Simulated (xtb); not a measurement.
xtb 6.7.1, GFN1-xTB: Sb(NMe2)2 (C[N](C)[Sb][N](C)C), charge 0, multiplicity 2, 19 atoms. The geometry is a generated start, not checked to be a minimum at this level.

| Item | Result |
|---|---|
| method | GFN1-xTB |
| --acc | 1 (default) |
| --etemp (K) | 300 (default) |
| detailed input (--input) | none: ANC optimiser, Lindh (1995) Hessian, microcycle=20, maxdispl=1.0, hlow=0.01 (default) |
| basis functions | 58 |
| valence electrons | 43 |

```xyz
19

Sb    -1.6197    -0.2456    -0.2565
N     -0.3064     1.3594    -0.4050
C     -0.7985     2.4928    -1.1464
C      0.3410     1.7684     0.8190
H     -1.4783     3.1300    -0.5614
H      0.0476     3.1108    -1.4615
H     -1.3241     2.1490    -2.0361
H      1.2543     2.3194     0.5752
H     -0.2950     2.4209     1.4341
H      0.6098     0.8837     1.3932
N     -0.0640    -1.4571     0.3896
C     -0.4409    -2.8032     0.7238
C      1.1740    -1.4184    -0.3476
H     -0.5585    -3.4486    -0.1565
H      0.3291    -3.2466     1.3594
H     -1.3812    -2.7990     1.2737
H      1.9961    -1.7208     0.3075
H      1.1636    -2.0926    -1.2134
H      1.3510    -0.4024    -0.6912
```

Charge 0 and multiplicity 2 are set for this test and not shown to be the ground state. GFN-xTB has no spin term: --uhf 1 sets the occupations alone.

The structure is relaxed from this start with --opt LEVEL for the levels crude, sloppy, loose, lax, normal, tight, vtight, extreme, once each. Up to the end of the extreme run atoms move by at most 0.16 Å along an axis.

### Question
What is the loosest level that ends within 1 meV of the extreme run, and how many cycles does it take?

### Answer
lax: 8 cycles against 44, ending 0.66 meV above.

```json
[
 {"level": "crude", "cycles": "3", "energy above the extreme run (meV)": "5.6", "gradient norm (eV/Å)": "0.19"},
 {"level": "sloppy", "cycles": "4", "energy above the extreme run (meV)": "3.8", "gradient norm (eV/Å)": "0.079"},
 {"level": "loose", "cycles": "6", "energy above the extreme run (meV)": "1.5", "gradient norm (eV/Å)": "0.12"},
 {"level": "lax", "cycles": "8", "energy above the extreme run (meV)": "0.66", "gradient norm (eV/Å)": "0.043"},
 {"level": "normal", "cycles": "11", "energy above the extreme run (meV)": "0.34", "gradient norm (eV/Å)": "0.013"},
 {"level": "tight", "cycles": "15", "energy above the extreme run (meV)": "0.25", "gradient norm (eV/Å)": "0.014"},
 {"level": "vtight", "cycles": "22", "energy above the extreme run (meV)": "0.10", "gradient norm (eV/Å)": "0.0028"},
 {"level": "extreme", "cycles": "44", "energy above the extreme run (meV)": "—", "gradient norm (eV/Å)": "0.0013"}
]
```
